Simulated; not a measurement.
## The (115) surface of silicon, 2 pairs of surface atoms bonded, Ge on one of 6 atoms of the third shell, Cl on every dangling bond (bottom of the slab: built like the top, H on every dangling bond, free)

Computed with PBE (plane waves to 420 eV, PAW).

Set-up: 60 atoms, 15.8 Å thick at the start with caps and adatoms; mesh 4x3x1; 0.025 eV smearing; dipole correction on; 8 atoms held, the rest relaxed; no symmetry held; no spin, no spin-orbit, no U. In PBE it lies 0.05 eV a 1x1 cell over the lowest computed structure of the same composition (2 pairs of surface atoms bonded, Ge on one of 6 atoms under the surface, Cl on every dangling bond).

gap of the slab on its k-mesh: 1.16 eV
highest filled level below the top vacuum level: 6.03 eV
energy released by relaxation: 2.38 eV
cost: roughly 50 core-minutes
